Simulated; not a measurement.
Si on the Nb site in ferroelectric LiNbO3: one set of geometries, relaxed with PBE, evaluated (PAW, plane waves to 420 eV, 500 eV under r2SCAN) with PBE, r2SCAN.

Cell and caveats: 120-site cell; 2×2×2 Γ-centred k-points; start: the Nb site; charged states image-corrected; a +1 state was also run, with carriers not clearly localised, and is left out of the table: taken at face value, it lies below the neutral state at the Fermi level of ε(0/−1) with both functionals, so the neutral state would never be the stable one; not converged in cell size; flagged in the runs: a host whose relaxation on this sampling wasn't shown to rest, a strain field that reaches the edge of the cell.

```tsv
quantity	PBE	r2SCAN
host gap (eV)	3.53	3.94
ε(0/−1) above the VBM (eV)	0.55	0.85
neutral formation energy against bcc Nb, silicon (eV)	3.71	4.11
largest moment on one atom at charge 0 (μB)	0.37	0.41
```

PBE narrows the gap by 0.41 eV against r2SCAN and puts the level shown 0.30 eV lower above the valence-band maximum (from the rounded values).

The program is an electronic-structure code.
